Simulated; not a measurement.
Start from GaP in the zinc blende structure (space group F-43m, No. 216; a = 5.506 Å). Axes: x, y, z lie along the cube axes.

The values are results of PBE, spin-orbit coupling left out, not measurements.

Before the change:

```
Quantity                             Value
---------------------  -------------------
Band gap                           1.58 eV
Gap character                  direct at Γ
Valence-band top at Γ  0.00, 0.00, 0.00 eV
```

One thing is altered: uniaxial strain ε_zz = −1.50 %, all other strain components held at zero; the atoms relax in the strained cell.

Predict the new band gap.

The band gap drops by 0.10 eV (1.58 eV → 1.48 eV).

How does this affect the gap character?

The gap character becomes indirect, Γ → Γ–M (87 % along) (base: direct at Γ).

How does this affect the valence-band top at Γ?

The valence-band top at Γ (three highest levels, from the VBM) changes from 0.00, 0.00, 0.00 eV to 0.00, -0.08, -0.08 eV.

Predict the new energy relative to the base.

The energy increases by 1.9 meV/atom.

Whether these cells are dynamically stable was not tested. The real GaP has an indirect gap at ambient pressure; PBE orders its close-lying valleys differently. Labels are those of the standard path for the cell's own space group.
